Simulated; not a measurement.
Base system: an 8-atom supercell of C in the graphite type structure (space group P6_3/mmc, No. 194; a = 2.4552 Å, c = 6.6705 Å; layered, stacked along the Cartesian z axis) at its relaxed geometry.

Computed with r2SCAN+rVV10 (PAW, spin-orbit coupling left out), earlier PAW set.

One neutral defect a cell, atoms relaxed at fixed cell.

One change was made to it. Results:

The largest displacement of a host atom from its site in the perfect cell comes out as 0.72 Å (after taking off the median shift of the host atoms); the pressure goes from zero to 8.9 GPa.

**Question.** Name the change that was made.
A) H interstitial (started 1.80 Å from the nearest host atom), symmetric start
B) Li interstitial (started 1.80 Å from the nearest host atom)
C) C vacancy
D) As on a C site, symmetric start

**Answer.** B, Li interstitial (started 1.80 Å from the nearest host atom). For comparison, the largest displacement of a host atom from its site in the perfect cell in the other runs: C vacancy gives 1.58 Å; As on a C site, symmetric start gives 2.87 Å; H interstitial (started 1.80 Å from the nearest host atom), symmetric start gives 0.40 Å. Much of this is whole carbon sheets sliding over one another. With Li or H added, both sheets hold equally many host atoms and the slide is shared between them; with a C atom missing or replaced, the median follows the intact sheet and the whole slide is counted on the other. So these figures don't rank how strongly each defect distorts the lattice around it.

The cell is small, so the values are those of an ordered compound at a high defect concentration; dilute-limit values will differ. A case with no gap was solved on a k-mesh chosen for an insulator, which is coarse for it. Defects with a symmetric start kept the site's symmetry and may sit on a saddle; the others started slightly shaken. The final runs are not spin-polarised.
